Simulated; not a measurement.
# What tensor shear ε_xz = +2.00 % does to PbO2

Base system: PbO$_{2}$ in the rutile structure (space group P4_2/mnm, No. 136; a = 5.082 Å, c = 3.444 Å). Axes: x, y, z lie along a, b, c of the conventional cell.

Perturbation: tensor shear ε_xz = +2.00 % (engineering shear γ = 0.0400), atoms relaxed at fixed cell.

Computed with PBE/PAW, without spin-orbit coupling. k-mesh 9×9×14 (Γ-centred); smearing 0.05 eV (Fermi–Dirac).

The volume per atom stays essentially unchanged (14.82 Å³ against 14.81 Å³) and the space group goes from P4_2/mnm (No. 136) to P2_1/c (No. 14). The shortest interatomic distance falls by 0.0203 Å, from 2.207 Å to 2.186 Å and the energy increases by 2.8 meV/atom. The pressure (mean of the normal stresses, compression positive) remains 0.0 GPa and the band gap becomes 0.06 eV (base: zero) (uncertain: the edges found look like a band crossing or inverted bands; the changed cell). The largest internal atomic displacement is 0.063 Å and the stress (xx, yy, zz, yz, xz, xy; compression positive) comes out as (-0.1, 0.1, -0.1, 0.0, -1.5, 0.0) GPa (rough).

Final structure:

```
CELL_PARAMETERS angstrom
      5.08163     0.00000     0.10163
      0.00000     5.08163     0.00000
      0.06887     0.00000     3.44364
ATOMIC_POSITIONS crystal
  Pb 0.00000 0.00000 0.00000
  Pb 0.50000 0.50000 0.50000
  O  0.29938 0.31655 0.00396
  O  0.79938 0.18345 0.50396
  O  0.20062 0.81655 0.49604
  O  0.70062 0.68345 0.99604
```

Without a gap, meshes like the base's 9×9×14 leave anisotropic stresses uncertain by several tenths of a GPa, and small strain energies with them. With Pb present, leaving out spin-orbit coupling can change the band edges. The cells carry an imposed strain or load. Stability against distortions was not tested. All final runs are without spin polarisation. The zero or small gap of PbO2 can change with the level of theory.
